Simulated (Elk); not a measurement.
**Converging the k-point mesh: Ge (R-3m, 2 atoms in the cell)**

```
Ge
1.0
    0.00000     2.84314     2.84314
    2.84314     0.00000     2.84314
    2.84314     2.84314     0.00000
Ge
2
Direct
  0.00508   0.00508   0.00508
  0.25000   0.25000   0.25000
```

Computed with Elk 10.2.4 with PBE, all-electron FP-LAPW, Elk's shipped species files, default APW+lo basis.

Base settings: xctype = 20; rgkmax = 7; stype = 3; swidth = 0.000367493 Ha; ngridk = 5 5 5; rmtscf = 0.89.

The second cell is the first with its lattice scaled by 0.98.

Only quantities that move along the ladder and can be compared are tabulated.

The starting cell has typed, rounded lattice constants, without a prior relaxation at this level. Its lattice was rescaled by up to half a per cent. One atom was moved a little off its site on purpose. Values depend on the basis (sphere radii, cutoffs, local orbitals), which need not be converged.

```tsv
ngridk	free energy less the last step's (meV/atom)	energy of the compressed cell less the first (meV/atom)
2 2 2	1444.65	100.43
3 3 3	381.89	64.89
4 4 4	126.42	55.96
5 5 5	50.31	50.47
7 7 7	10.26	45.66
9 9 9	3.15	45.80
11 11 11	0.21	48.27
13 13 13	-0.12	46.67
16 16 16	-0.23	46.93
18 18 18	0.36	46.06
22 22 22	0.00	46.29
```

Coarsest ngridk that holds the free energy within 2 meV/atom of the last step, with all finer ones: 11 11 11; the step before is off by 3.1 meV/atom.

Coarsest ngridk that holds the energy of the compressed cell less the first within 1 meV/atom of the last step, with all finer ones: 13 13 13; the step before is off by 2.0 meV/atom.
